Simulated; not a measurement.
The parent structure is MgO in the rock salt structure (space group Fm-3m, No. 225; a = 4.254 Å). Axes: x, y, z lie along the cube axes.

Computed with PBE (PAW, without spin-orbit coupling).

Base values:

The pressure is 0.01 GPa. The band gap is 4.46 eV.

Modification: uniaxial strain ε_xx = −5.65 %, all other strain components held at zero; the atoms relax in the strained cell.

Q: Predict the new pressure.

A: The pressure (mean of the normal stresses, compression positive) rises by 11.03 GPa, from 0.01 GPa to 11.04 GPa.

Q: Estimate the effect on the band gap.

A: The band gap rises by 0.50 eV (4.46 eV → 4.96 eV).

Semilocal Kohn–Sham gaps tend to fall short of experiment. Stability against distortions was not tested.
